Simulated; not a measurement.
Os: response to strain

Take Os in the hcp (Mg type) structure (space group P6_3/mmc, No. 194; a = 2.754 Å, c = 4.347 Å; relaxed with 0.1 eV smearing) as the base. Axes: x lies along a and z along c of the hexagonal cell.

Strains are applied to the cell and any free atomic positions relax.

Method: PBE, PAW, 420 eV (spin-orbit coupling left out).

Notes on the quantities. pressure: mean of the normal stresses, compression positive; energy relative to the base: free energy F.

| case | pressure | energy relative to the base | shortest interatomic distance |
|---|---|---|---|
| base | 0.0 GPa | 0 meV/atom | 2.693 Å |
| tensor shear ε_xz = +2.00 % | 0.6 GPa | +18 meV/atom | 2.651 Å |
| tensor shear ε_xz = +1.71 % | (withheld) | (withheld) | (withheld) |
| tensor shear ε_xz = +0.29 % | 0.0 GPa | +0.4 meV/atom | 2.687 Å |
| tensor shear ε_xz = +1.14 % | 0.2 GPa | +5.9 meV/atom | 2.668 Å |
| tensor shear ε_xz = +0.86 % | 0.1 GPa | +3.4 meV/atom | 2.674 Å |
| tensor shear ε_xz = +1.43 % | 0.3 GPa | +9.3 meV/atom | 2.662 Å |
| tensor shear ε_xz = +0.57 % | 0.1 GPa | +1.5 meV/atom | 2.681 Å |

Task: What belongs in the blanks?

Result: 
- tensor shear ε_xz = +1.71 %, pressure: 0.5 GPa
- tensor shear ε_xz = +1.71 %, energy relative to the base: +13 meV/atom
- tensor shear ε_xz = +1.71 %, shortest interatomic distance: 2.657 Å

No phonon test of stability was made. The final runs are not spin-polarised.
